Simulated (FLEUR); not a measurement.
A self-consistent single point of AlN (F-43m, 2 atoms in the cell) with FLEUR.

Method: LDA (Perdew-Zunger), all-electron FLAPW (FLEUR), scalar-relativistic valence run with FLEUR.

```yaml
crystal:
  lattice:
    - [0.00000, 2.18399, 2.18399]
    - [2.18399, 0.00000, 2.18399]
    - [2.18399, 2.18399, 0.00000]
  atoms:
    - { symbol: Al, position: [0.00000, 0.00000, 0.00000] }
    - { symbol: N, position: [0.75000, 0.75000, 0.75000] }
```

Reference input (self-consistent single point, DFT, PBE, all-electron FLAPW (FLEUR), scalar-relativistic valence): Kmax = 4.5 1/bohr; GmaxXC = 15.8 1/bohr; xcFunctional = pbe; jspins = 1; l_soc = F; mode = hist; fermiSmearingEnergy = 0.0001 Htr; mesh (inpgen div1-3) = 9 9 9; inpgen gamma flag = false; Gmax = 15.8 1/bohr; numbands = 0; maxIterBroyd = 40. This run's input differs from it in these lines:

```diff
@@ -14,2 +14,3 @@
 &comp jspins=1 /
+&exco xctyp='pz' /
 &kpt div1=9 div2=9 div3=9 /
@@ -26,3 +27,3 @@
       <coreElectrons ctail="T" frcor="F" kcrel="0" coretail_lmax="0"/>
-      <xcFunctional name="pbe" relativisticCorrections="F"/>
+      <xcFunctional name="pz" relativisticCorrections="F"/>
       <magnetism jspins="1"/>
```

Output (repeated stretches shortened):

```
 Iteration:     1   Distance:      27.76276772 me/bohr^3
 Iteration:     2   Distance:      24.04691910 me/bohr^3
 Iteration:     3   Distance:       8.53810611 me/bohr^3
 Iteration:     4   Distance:       5.03406811 me/bohr^3
 Iteration:     5   Distance:       0.72559734 me/bohr^3
   [... 4 lines left out ...]
 Iteration:    10   Distance:       0.00062544 me/bohr^3
 Iteration:    11   Distance:       0.00078825 me/bohr^3
 Iteration:    12   Distance:       0.00002305 me/bohr^3
 Iteration:    13   Distance:       0.00000548 me/bohr^3
 Run finished successfully
 Stop message:
   Structural relaxation: Done

[file out, last iteration]
             iter=     14
[...]
          total density-effective poten   -4.5122666369E+02
          total charge density-energy d   -2.4296218404E+01
 Updated energy parameters for spin:           1
[...]
 fermi energy and band-weighting factors:

[...]
FERMIE:
          first approx. to ef    (T=0)  :   0.232461 htr   (energy of the highest occ. eigenvalue)
          number of occ. states  (T=0)  :        220
          first approx. to seigv (T=0)  :   0.383316 htr
          sum of weights of occ. states :   4.000000
          sum of semicore charge        :   0.000000 e
FERHIS:  Fermi-Energy by histogram:
          bandgap                     :   0.125799 htr
   [... lines left out ...]
          charge neutrality (T=0)     :   0.000000    (zero if the highest occ. eigenvalue is "entirely" occupied)
 Direct bandgap for spin            1 :   0.15557049965865094       Htr
 ---->    free energy=                      -296.4158250153 htr
   [... lines left out ...]
      extrapolation for T->0
 ---->    total electron energy=            -296.4158250153 htr
 ***** TOTAL FORCES ON ATOMS *****
 TOTAL FORCE FOR ATOM TYPE=  1  X=  0.000   Y=  0.000   Z=  0.000
                       FX_TOT= 0.000000 FY_TOT= 0.000000 FZ_TOT= 0.000000
 TOTAL FORCE FOR ATOM TYPE=  2  X= -2.064   Y= -2.064   Z= -2.064
                       FX_TOT= 0.000000 FY_TOT= 0.000000 FZ_TOT= 0.000000
 Structural relaxation: Done
```

The run converged in 13 iterations. FLEUR gives forces in its relaxation mode, with a further iteration, so its stop message speaks of a relaxation. Against the reference run the gap on the mesh goes from 3.513 to 3.423 eV.

The starting cell comes from a database of computed structures (which also holds hypothetical and non-ambient phases and stackings), without a prior relaxation at this level. Values depend on the basis (sphere radii, cutoffs, local orbitals), which need not be converged.
